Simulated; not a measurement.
Start from V2O5 (space group Pmmn, No. 59; layered, stacked along the Cartesian z axis).

```xyz
14
Lattice="3.5372 0.0000 0.0000 0.0000 11.5145 0.0000 0.0000 0.0000 4.3651" Properties=species:S:1:pos:R:3 pbc="T T T"
V      0.0000     1.7107     3.8745
V      0.0000     9.8038     3.8745
V      1.7686     4.0465     0.4907
V      1.7686     7.4680     0.4907
O      0.0000     0.0000     4.3367
O      1.7686     5.7573     0.0285
O      0.0000     1.6844     2.2965
O      0.0000     9.8301     2.2965
O      1.7686     4.0728     2.0687
O      1.7686     7.4417     2.0687
O      1.7686     2.0906     4.3381
O      1.7686     9.4240     4.3381
O      0.0000     3.6667     0.0271
O      0.0000     7.8478     0.0271
```

Computed with PBEsol (plane waves to 420 eV, PAW, no SOC).

Base values:

| Quantity | Value |
|---|---|
| Gap character | indirect, on the line Z–U (0.86 of the way to U) → Γ |
| Volume per atom | 12.70 Å³ |

Now apply this change: hydrostatic tension (pressure −1 GPa).

Task: What does the calculation give for the gap character and volume per atom after the change?

Result: The gap character goes from indirect, on the line Z–U → Γ to indirect, k = (3/8, 1/3, -1/2) in the run's primitive reciprocal basis → Γ (the valence-band edge now lies off the Z–U line; this k is a point of the 8×3×6 mesh, so the maximum is located only to within the mesh spacing); the volume per atom rises by 1.37 Å³ (12.70 Å³ → 14.07 Å³).

Load acts through the strain it causes; cell and atoms are relaxed under it. No phonon test of stability was made. Seeded moments were not kept for the base. All final runs are without spin polarisation. No dispersion term is included in the PBEsol runs.

The program is a code for electronic structure.
